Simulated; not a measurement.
For ZnSe (F-43m, No. 216; start COD 1538613), PBEsol (PAW) gives:

| Property | Result |
|---|---|
| lattice constant a | 5.634 Å |
| bulk modulus B0 | 65.3 GPa |
| cohesive energy | 2.97 eV/atom |
| band gap | 1.24 eV |

Question: What does r²SCAN (PAW) give for the same quantities?

Answer: 
- lattice constant a: 5.666 Å (goes up by 0.6 %)
- bulk modulus: 65.3 GPa (hardly moves)
- cohesive energy: 2.85 eV/atom (decreases by 0.12 eV/atom)
- band gap: 1.86 eV (grows by 0.62 eV)

Changes are worked out from the printed values.

Unless a cell is named, each level is at its own relaxed cell (PBEsol 22.35, r²SCAN 22.74 Å³/atom).

Spin–orbit coupling is included only where a level's name says +SOC; with heavier elements it mostly lowers gaps and can invert bands. Density-functional gaps are differences of (generalised) Kohn–Sham levels.

Caveats: the bulk modulus is −V dP/dV from two relaxed cells at ±2 % in volume (PBEsol, r²SCAN); the relaxation kept the zincblende symmetry (PBEsol, r²SCAN). The program's density-functional and Hartree–Fock values are scalar-relativistic unless marked +SOC, with PAW data made under PBE.
